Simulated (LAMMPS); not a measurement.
Film growth with the substrate temperature varied; first case: 320 Cu atoms arriving one at a time, 3 ps apart with 0.2 eV each, on 1068 Å² of the (001) face of Cu (fcc) held at 270 K.

Computed with classical MD, pair style adp, file AlCu.adp (LAMMPS).

```
T (K)  roughness  height  below the old surface
-----  ---------  ------  ---------------------
270       0.99 Å   4.2 Å               0 of 320
480        1.0 Å   3.9 Å               0 of 320
680       1.00 Å   3.7 Å               3 of 320
```

Caution: growth rates of MD are many orders above those of real deposition.
